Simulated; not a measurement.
A bare Os wire along [11-20], 9 atoms a period, stretched and compressed along its axis from its relaxed period of 2.664 Å, atoms relaxed at each length.

Computed with PBE (plane waves to 420 eV, PAW). Mesh 1×1×22. No spin polarisation, so a magnetic state wasn't tested. It repeats along c; a and b span vacuum. An idealised model, cut from the bulk lattice. It keeps the symmetry and period of its start, so it need not be a minimum against all distortions. Values not marked SOC lack spin–orbit coupling. Buckling under compression is shut out by symmetry and the short period. Energies are free energies at a Fermi–Dirac width of 0.05 eV, from the unstrained cell.

```
strain (%)  energy (meV a period)  axial force (nN)
----------  ---------------------  ----------------
-3.0                         +270            -11.10
-1.5                          +66             -5.36
0.0                             0             +0.01
+1.5                          +60             +4.65
+3.0                         +224             +8.31
+6.0                         +771            +13.19
```

The slope of the force at zero strain is 330 nN.
